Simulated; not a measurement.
```yaml
crystal:
  lattice:
    - [3.73287, 0.00000, 0.00000]
    - [1.86643, 3.23276, 0.00000]
    - [1.86643, -1.07759, 2.84571]
  atoms:
    - { symbol: Zr, position: [0.00000, 0.00000, 0.00000] }
    - { symbol: O, position: [0.49309, 0.25345, 0.76036] }
    - { symbol: O, position: [0.50691, 0.74655, 0.23964] }
```

No spin polarisation.

Calculations: PBE (PAW, no spin-orbit coupling). Settings: 11×11×11 k-points, 0.05 eV Fermi–Dirac smearing.

Task: Estimate the smallest direct gap.

Result: 3.68 eV.

Task: What is the computed gap character?

Result: Indirect, F → Γ.

Task: Predict the band gap.

Result: 3.27 eV.

Task: Predict the space group.

Result: R-3m (No. 166).

The cells carry an imposed strain or load. No phonon test of stability was made. The cell was made from ZrO₂ in the fluorite structure (space group Fm-3m, No. 225) by this change: biaxial strain +3.19 %, plane normal [111], relaxed out of plane. This is not the structure that ZrO2 has at room temperature and ambient pressure.
